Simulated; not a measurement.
**SnO2 (Pa-3, No. 205, 12 atoms in the cell; start mp-697; a measured phase of this formula has another space group): smallest direct gap on the k points sampled by level of theory**

No measured value is used here.

```
level (code)                                 value (eV)  cell (Å³/atom)
-------------------------------------------  ----------  --------------
LDA                                       1.18           10.85
PBEsol                                     [?]           11.13
r²SCAN+rVV10                              1.74           10.98
dielectric-dependent PBEsol hybrid        2.47           11.13
PBE0                                      3.29           11.13
```

Question: Complete the blanks.

Answer: 
- PBEsol, value (eV): 0.93

At these levels the smallest gap is indirect and lower: LDA 1.09, PBEsol 0.84, r²SCAN+rVV10 1.65, dielectric-dependent PBEsol hybrid 2.39, PBE0 3.21 eV. Computed values are for a static lattice. Spin–orbit coupling is included only where a level's name says +SOC; with heavier elements it mostly lowers gaps and can invert bands.  Values are at the level's own equilibrium cell; dielectric-dependent PBEsol hybrid at the PBEsol cell; PBE0 at the PBEsol cell. Cutoffs and k meshes differ between the levels. The program's density-functional and Hartree–Fock values are scalar-relativistic unless marked +SOC, with PAW data made under PBE.

A start named mp-… is a Materials Project structure, which need not be a measured phase.
